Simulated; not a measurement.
A working input for RuSi (P2_13, 8 atoms in the cell) (DFT, PBE, plane waves, PAW files):

Input:
```yaml
crystal:
  lattice:
    - [4.80058000, 0.00000000, 0.00000000]
    - [0.00000000, 4.80058000, 0.00000000]
    - [0.00000000, 0.00000000, 4.80058000]
  atoms:
    - { symbol: Si, position: [0.16200000, 0.33800000, 0.66200000] }
    - { symbol: Si, position: [0.66200000, 0.16200000, 0.33800000] }
    - { symbol: Si, position: [0.83800000, 0.83800000, 0.83800000] }
    - { symbol: Si, position: [0.33800000, 0.66200000, 0.16200000] }
    - { symbol: Ru, position: [0.87200000, 0.62800000, 0.37200000] }
    - { symbol: Ru, position: [0.37200000, 0.87200000, 0.62800000] }
    - { symbol: Ru, position: [0.12800000, 0.12800000, 0.12800000] }
    - { symbol: Ru, position: [0.62800000, 0.37200000, 0.87200000] }
basis:
  ecutwfc: 420.0
kpoints:
  mp_grid:
    grid: [6, 6, 6]
hamiltonian:
  xc: pbe
  pseudopotentials:
    paw: { folder: ./paw }
    kind: paw
scf:
  occupations:
    method: gaussian
    width: 0.01
output:
  forces: true
  eigenvalues: true
  stress: true
```

The run converged in 8 iterations: free energy E − TS (on the zero of these files) -26063.1134 eV; top of the valence band (on the code's own zero) 16.75 eV; gap on the k-point mesh 0.24 eV; pressure -8.66 GPa; largest force (vector length) 0.203 eV/Å. Each of these slips is then made, one at a time:

(1)
```diff
-  xc: pbe
+  xc: pbe-sol
```

(2)
```diff
-    width: 0.01
+    width: 1.0
```

(3)
```diff
-    kind: paw
+    kind: paw_fr
+magnetization:
+  spin_orbit: true
```

**Question.** Predict the outcome of each change.

**Answer.** 
(1) A value that the program does not know. The program stopped before any SCF iteration.
```
Error: YAML parse error: error: line 21 column 7: hamiltonian.xc: unknown variant `pbe-sol`, expected one of `lda`, `lda-pw`, `pw92`, `pbe`, `pbesol`, `rpbe`, `revpbe`, `blyp`, `pbe0`, `revpbe0`, `b3lyp`, `b3lyp5`, `hse06`, `wpbeh`, `hiss`, `lc_wpbe`, `cam_b3lyp`, `hf`, `r2scan`, `r2scanh`, `r2scan0`, `r2scan50`
  --> <input>:21:7
   |
1 [...]
```

(2) A smearing width that is far too large. The run converged in 8 iterations without an error; against the sound input the free energy falls by 119 meV/atom, the pressure goes from -8.66 to -6.06 GPa and the largest force goes from 0.203 to 0.075 eV/Å.

(3) Spin-orbit coupling without the non-collinear switch. The program stopped before any SCF iteration, with the message: Error: inconsistent input (magnetization.spin_orbit, magnetization.noncollinear): true requires noncollinear: true — spin–orbit coupling acts on 2-spinor wavefunctions; set both flags.

The starting cell has typed, rounded lattice constants, without a prior relaxation at this level. Its lattice was rescaled by a random factor within 2.5 % of one. Spin polarisation is off. In the base run, with a pressure of about -9 GPa the cell is away from its equilibrium volume at this level. The program's pressure includes its estimate of the finite-basis (Pulay) stress.

Left out of this page: 4 runs of the series outside the window shown, repeating another row's setting, or not comparable.
